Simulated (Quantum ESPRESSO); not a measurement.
A user runs Quantum ESPRESSO on Ta2H (C222, 3 atoms in the cell) and asks whether the run is sound. The aim is a self-consistent single point with DFT, PBEsol, plane waves, PSlibrary ultrasoft (PBE) pseudopotentials.

Cell that was meant: a = 2.9395 Å, b = 2.9395 Å, c = 4.7743 Å, α = 90.00°, β = 90.00°, γ = 71.92°.

Part of the input:

```fortran
 celldm(3) = 1.3829068697
 nat = 3
 ntyp = 2
 ecutwfc = 28
 ecutrho = 168
 occupations = 'smearing'
 smearing = 'cold'
 degauss = 0.0099958
```

Output (repeated stretches shortened):

```
     G-vector sticks info
     --------------------
     sticks:   dense  smooth     PW     G-vecs:    dense   smooth      PW
   [... lines left out ...]
         3        H      tau(   3) = (   0.0000000   0.0000000   0.0000000  )

     number of k points=   100  Marzari-Vanderbilt smearing, width (Ry)=  0.0100

     Number of k-points >= 100: set verbosity='high' to print them.

     Dense  grid:     9751 G-vectors     FFT dimensions: (  24,  24,  40)

     Smooth grid:     5291 G-vectors     FFT dimensions: (  20,  20,  32)

     Initial potential from superposition of free atoms

     starting charge      26.9983, renormalised to      27.0000
     Self-consistent Calculation

     iteration #  1     ecut=    28.00 Ry     beta= 0.30

     Threshold (ethr) on eigenvalues was too large:
     Diagonalizing with lowered threshold

     total energy              =    -281.01353759 Ry
     estimated scf accuracy    <       0.11545160 Ry

     iteration #  2     ecut=    28.00 Ry     beta= 0.30

     total energy              =    -280.99840572 Ry
     estimated scf accuracy    <       0.03506023 Ry

     iteration #  3     ecut=    28.00 Ry     beta= 0.30

     total energy              =    -281.00586235 Ry
     estimated scf accuracy    <       0.00129666 Ry

   [... 6 blocks of this kind left out ...]

     iteration # 10     ecut=    28.00 Ry     beta= 0.30

     total energy              =    -281.00602871 Ry
     estimated scf accuracy    <          2.6E-09 Ry

     iteration # 11     ecut=    28.00 Ry     beta= 0.30
     End of self-consistent calculation

     Number of k-points >= 100: set verbosity='high' to print the bands.

     the Fermi energy is    17.2987 ev

!    total energy              =    -281.00602872 Ry
     estimated scf accuracy    <          2.0E-10 Ry
     smearing contrib. (-TS)   =      -0.00024540 Ry
     internal energy E=F+TS    =    -281.00578332 Ry

     convergence has been achieved in  11 iterations

     Forces acting on atoms (cartesian axes, Ry/au):

     atom    1 type  1   force =     0.00000000    0.00000000   -0.00026960
     atom    2 type  1   force =     0.00000000    0.00000000    0.00026960
     atom    3 type  2   force =     0.00000000    0.00000000    0.00000000

     Total force =     0.000381     Total SCF correction =     0.000081
     SCF correction compared to forces is large: reduce conv_thr to get better values

          total   stress  (Ry/bohr**3)                   (kbar)     P=     -418.28
  -0.00292591   0.00000000   0.00000000         -430.42        0.00        0.00
   0.00000000  -0.00280412   0.00000000            0.00     -412.50        0.00
   0.00000000   0.00000000  -0.00280014            0.00        0.00     -411.91

   JOB DONE.
```

Question: Is this run sound? If not, what is wrong?

Answer: The run is not sound. The fault is an energy in the wrong unit. A bare number is read in the key's own unit, and eV, Ry (13.6 eV) and Ha (27.2 eV) lie far apart, so the setting ends up far from the one that was meant. To fix it, convert the value to the unit that the key expects. The run converged in 11 iterations without an error; against the sound input the free energy rises by 647 meV/atom, the pressure goes from -6.89 to -41.83 GPa and the largest force goes from 0.012 to 0.007 eV/Å. The full log also holds: “SCF correction compared to forces is large: reduce conv_thr to get better values”.

The sound input it was made from differs as follows (other fixes are possible):
```diff
- ecutwfc = 28
- ecutrho = 168
+ ecutwfc = 55
+ ecutrho = 330
```

With that input, the run converged in 10 iterations: free energy E − TS -3825.2237 eV; Fermi level (on the code's own zero) 17.28 eV; pressure -6.89 GPa; largest force (vector length) 0.012 eV/Å (DFT, PBEsol, plane waves, PSlibrary ultrasoft (PBE) pseudopotentials).

On the sound input: the starting cell comes from a database of computed structures (which also holds hypothetical and non-ambient phases and stackings), without a prior relaxation at this level. Its lattice was rescaled by a random factor within 2.5 % of one. Spin polarisation is off. With a pressure of about -7 GPa the cell is away from its equilibrium volume at this level.
